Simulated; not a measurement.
Subject: the energy change on adding Zr3H6 to slab B from Zr (hcp) and H2 (gas). Reaction: cell B + 3 Zr (hcp) + 3 H2 (gas) → cell A. A negative value means that the right-hand side lies lower.

Cell A: a slab of composition Zr7H6 built on Zr (hcp, P6₃/mmc) (0001), with 4 atoms on that crystal's sites, 13 atoms, hexagonal cell of 3.23 Å (9.0 Å²), symmetry Cm, 17.4 Å thick under 15 Å of vacuum, in-plane vectors held at the crystal's; planes from bottom to top: Zr × 4 | H | Zr | H × 2 | Zr | H × 2 | Zr | H, its two faces unlike (dipole correction applied); foreign atoms: H bound to 4 Zr at 2.05–2.12 Å; H bound to 4 Zr at 2.02–2.09 Å; H bound to 4 Zr at 2.07 Å; H bound to 4 Zr at 2.04–2.14 Å; H bound to 3 Zr at 2.10 Å; H bound to 4 Zr at 2.03–2.15 Å; against B it holds Zr3H6 more, on a cell with one atom a plane; spin state with PBE: run without spin, k-point mesh 16×16×1.
```xyz
13
Lattice="3.2306 0.0000 0.0000 1.6153 2.7978 0.0000 0.0000 0.0000 32.8660" Properties=species:S:1:pos:R:3 pbc="T T T"
Zr     1.9926     1.1505     7.9682
Zr     3.6296     2.0956    10.4080
Zr     1.9463     1.1237    13.0662
Zr     3.6568     2.1112    15.6402
H      2.5036     1.4455    19.3211
H      4.0993     2.3667    17.6662
H      4.1635     2.4038    22.3339
H      0.9258     0.5345    20.6082
H      0.9503     0.5486    25.3740
H      2.5643     1.4805    23.5901
Zr     0.8928     0.5155    18.4684
Zr     2.5468     1.4704    21.4447
Zr     4.1812     2.4140    24.4021
```

Cell B: a slab of Zr (hcp, P6₃/mmc) cut along (0001), 4 atoms, hexagonal cell of 3.23 Å (9.0 Å²), symmetry P-3m1, 7.6 Å thick under 16 Å of vacuum, in-plane vectors held at the crystal's; planes from bottom to top: Zr × 4; all atoms within 0.5 Å of the crystal's sites, so no reconstruction; spin state with PBE: run without spin, k-point mesh 16×16×1.
```
CELL_PARAMETERS angstrom
      3.23061     0.00000     0.00000
      1.61530     2.79779     0.00000
      0.00000     0.00000    23.76673
ATOMIC_POSITIONS crystal
  Zr 0.33333 0.33333 0.34099
  Zr 0.66667 0.66667 0.44341
  Zr 0.33333 0.33333 0.55659
  Zr 0.66667 0.66667 0.65901
```

Reference: Zr (hcp, P6₃/mmc), 2 atoms in the cell, a perfect crystal on lattice vectors that match the other cells', k-point mesh 16×16×9 on the run's own vectors.

Reference: an isolated H2 molecule (singlet) in a box of 11 × 11 × 13 Å.

Plane-wave PAW calculations with the program, its default PAW set, cutoff 420 eV, 500 eV for r2SCAN. The structures are at rest with PBE, within the held lattices; other levels are single points on them. Neutral cells; Fermi-Dirac smearing of at most 0.10 eV in the solids, energies taken to zero width. The lattices are those relaxed with PBE or held as stated, so at other levels the solids can be strained, which adds to the spread. A dispersion term (D3(BJ), or D4 for r2SCAN) was computed beside these levels and is taken off wherever the name lacks it. Nuclei at rest; no vibrational terms. No structure search was made; lower ones may exist. Values are for these cell sizes. Cell A has symmetry Cm and got no random move, so less symmetric positions, which may lie lower, weren't tried.

Task: What value does PBE give?

Result: -5.15 eV, for cell B + 3 Zr (hcp) + 3 H2 (gas) → cell A.

Task: How does the value move with the functional?

Result: 
```
Method  value (eV)  less PBE
------  ----------  --------
r2SCAN       -5.76     -0.61
```

The levels span 0.61 eV, from r2SCAN (-5.76) to PBE (-5.15).
